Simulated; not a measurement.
Take PbI₂ in the CdI2 type structure (space group P-3m1, No. 164; a = 4.4389 Å, c = 6.7413 Å; layered) as the base.

Modification: a free-standing slab of 2 layers (6 atoms, 3 a layer) is cut normal to the stacking axis, with 15 Å of vacuum and the in-plane cell relaxed.

Levels (PAW): PBEsol-D3(BJ) (420 eV, no SOC); HSE06 (420 eV, no spin-orbit coupling).

The geometry is relaxed with PBEsol-D3(BJ).

- PBEsol-D3(BJ) band gap: 2.29 eV

With HSE06 at the same geometry, the band gap rises by 0.79 eV to 3.08 eV.

Single points use the geometry relaxed with PBEsol-D3(BJ). The hybrid gap comes from the SCF mesh plus the semilocal run's edge points and a few special points and is an upper bound. With I and Pb present, leaving out spin-orbit coupling can change the band edges. No phonon test of stability was made.
